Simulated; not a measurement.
The reference is Bi2Se3 in the Bi2Te3 type structure (space group R-3m, No. 166; a = 4.082 Å, c = 27.664 Å (hexagonal axes)).

It is then changed as follows: the layers are restacked (one layer a cell, next layer shifted by [0, 0], start P-3m1; shifts [u, v] are in units of the layer's in-plane vectors (at 120° in hexagonal layers), while a₁, a₂ are such vectors taken at 60°) and relaxed.

Levels (PAW, earlier PAW set): PBEsol-D3(BJ) (420 eV, spin-orbit coupling left out); r2SCAN (500 eV, spin-orbit coupling left out); HSE06 (420 eV, scalar-relativistic without spin-orbit coupling).

One geometry, relaxed with PBEsol-D3(BJ), under each level:

```csv
level,band gap
PBEsol-D3(BJ),0.11 eV
r2SCAN,…
HSE06,0.60 eV
```

### Question
Give the withheld r2SCAN results.

### Answer

- r2SCAN, band gap: 0.47 eV

Single points use the geometry relaxed with PBEsol-D3(BJ). Spin-orbit coupling, missing from the scalar runs, can matter with Bi. Stability against distortions was not tested. The final runs are not spin-polarised. A zero or small gap of Bi2Se3 can be the functional's error rather than a property of the material.
